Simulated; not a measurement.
Base system: LiF in the rock salt structure (space group Fm-3m, No. 225; a = 4.0682 Å).

(Cell as relaxed with PBE.)

Levels (PAW): PBE (420 eV, spin-orbit coupling left out); PBEsol (420 eV, without spin-orbit coupling).

Each level relaxes its own structure.

| quantity | PBE | PBEsol |
|---|---|---|
| volume per atom | 8.42 Å³ | 8.05 Å³ |
| lattice parameter a | 4.068 Å | 4.008 Å |
| band gap | 8.83 eV | 9.05 eV |
| gap character | direct at Γ | direct at Γ |
| electron mass | 0.86 mₑ | 0.88 mₑ |

PBE's volume per atom lies 0.37 Å³ above PBEsol's (4.6 %); PBE's lattice parameter a lies 0.060 Å above PBEsol's (1.5 %); PBE's band gap lies 0.22 eV below PBEsol's; the two agree on the gap character. Neither level is exact; PBEsol is the comparison here, not a measurement.

Masses are band curvatures over ±0.01 Å⁻¹ around the edge. Whether these cells are dynamically stable was not tested.
